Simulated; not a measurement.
Response to strain in GaAgS2

The reference is GaAgS$_{2}$ in the chalcopyrite structure (space group I-42d, No. 122; a = 5.651 Å, c = 10.499 Å). Axes: x, y, z lie along a, b, c of the conventional cell.

Strains are applied to the cell and any free atomic positions relax; under biaxial strain the out-of-plane vector relaxes too.

Computed with PBEsol (PAW; 420 eV plane waves; spin-orbit coupling left out).

Notes on the quantities. pressure: mean of the normal stresses, compression positive.

| case | electron mass | volume per atom | hole mass | pressure | width of the top valence band |
|---|---|---|---|---|---|
| base | 0.12 mₑ along c, 0.14 mₑ across (at Γ) | 20.96 Å³ | 0.14 mₑ along c, 1.1 mₑ across (at Γ) | 0.00 GPa | 0.91 eV |
| biaxial strain −1.55 %, plane normal [001], relaxed out of plane | 0.12 mₑ out of plane, 0.14 mₑ in plane (at Γ) | 20.77 Å³ | 0.14 mₑ out of plane, 1.0 mₑ in plane (at Γ) | 0.73 GPa | 0.85 eV |
| biaxial strain −1.06 %, plane normal [001], relaxed out of plane | 0.12 mₑ out of plane, 0.14 mₑ in plane (at Γ) | 20.83 Å³ | 0.14 mₑ out of plane, 1.0 mₑ in plane (at Γ) | 0.50 GPa | 0.87 eV |
| biaxial strain −0.26 %, plane normal [001], relaxed out of plane | 0.12 mₑ out of plane, 0.14 mₑ in plane (at Γ) | 20.93 Å³ | 0.14 mₑ out of plane, 1.1 mₑ in plane (at Γ) | 0.12 GPa | 0.90 eV |
| biaxial strain +0.38 %, plane normal [001], relaxed out of plane | 0.12 mₑ out of plane, 0.14 mₑ in plane (at Γ) | 21.00 Å³ | 0.15 mₑ out of plane, 1.1 mₑ in plane (at Γ) | -0.17 GPa | 0.92 eV |
| isotropic strain +0.46 % | 0.12 mₑ along c, 0.14 mₑ across (at Γ) | 21.25 Å³ | 0.14 mₑ along c, 1.1 mₑ across (at Γ) | -0.97 GPa | 0.88 eV |
| uniaxial strain ε_xx = −1.63 % | 0.12 mₑ along z, 0.14 mₑ across (at Γ) | 20.61 Å³ | 0.15 mₑ along z, 1.0 mₑ across (at Γ) | 1.26 GPa | – |

The levels and masses belong to the bands next to the band gap. Effective masses come from finite differences of ±0.01 Å⁻¹. Whether these cells are dynamically stable was not tested.
